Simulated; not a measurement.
Base system: MoTe$_{2}$ (space group P6_3/mmc, No. 194; a = 3.4966 Å, c = 13.6959 Å; layered, stacked along the Cartesian z axis). Axes: x lies along a and z along c of the hexagonal cell.

The values are results of an electronic-structure code, PBE-D3(BJ), PAW, cutoff 420 eV, no spin-orbit coupling, not measurements.

Base values:

```
Property                                     Result
-------------------  ------------------------------
Smallest direct gap                         1.03 eV
Band gap                                    0.60 eV
Gap character        indirect, Γ → K–Γ (44 % along)
```

Now apply this change: the cell is compressed by 0.60 % along z with no lateral relaxation, atoms relaxed at fixed cell.

Task: How does this affect the smallest direct gap?

Result: The smallest direct gap decreases by 0.027 eV, from 1.03 eV to 1.01 eV.

Task: Estimate the effect on the band gap.

Result: The band gap drops by 0.04 eV (0.60 eV → 0.56 eV).

Task: What happens to the gap character?

Result: The gap character goes from indirect, Γ → K–Γ (44 % along) to indirect, K–Γ (81 % along) → K–Γ (44 % along). The valence band at Γ then lies only 5 meV below the new maximum.

With Te present, leaving out spin-orbit coupling can change the band edges. The compressed cell carries an imposed strain; the base cell is relaxed. Whether these cells are dynamically stable was not tested. The D3 term's C6 switches between coordination references near this geometry, which can add small steps to energies.
